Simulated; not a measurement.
## Si on the 1x1 (0001) surface of hexagonal WC (cut with top plane W), one in a 1x1 cell, started at the site 'hollow W-W-W'

Method: PBE (plane waves to 420 eV, PAW).

Set-up: 8 atoms, 8.4 Å thick at the start under the adsorbate (thin: gaps and levels are the slab's own); mesh 12x12x1; 0.1 eV smearing; dipole correction on; 3 atoms held, the rest relaxed; start symmetry kept, larger cells not searched; no spin, no spin-orbit, no U, no dispersion correction. At the end it is bonded to W. In PBE it is, or lies within 0.03 eV of, the lowest of the starts that converged.

```
Property                                                                                                                 Value
--------------------------------------------------------------------------------------  --------------------------------------
adsorption energy against bulk Si (per atom)                                                                          -0.39 eV
work function of the top face                                                                                          5.52 eV
change of the work function                                                                                            0.62 eV
change of the step from the bottom to the top vacuum level, against the clean slab                                     0.62 eV
energy released by relaxation                                                                                         0.007 eV
height of the binding atom over the mean of the host atoms within 0.3 Å of the top one                                 2.215 Å
nearest host atoms of the binding atom                                                                W at 2.78 Å, C at 3.97 Å
largest move of a host atom                                                                                             0.03 Å
cost                                                                                    about 40 core-seconds (a rough figure)
```

A negative adsorption energy means that the adsorbate is more stable on the surface than in its reference.
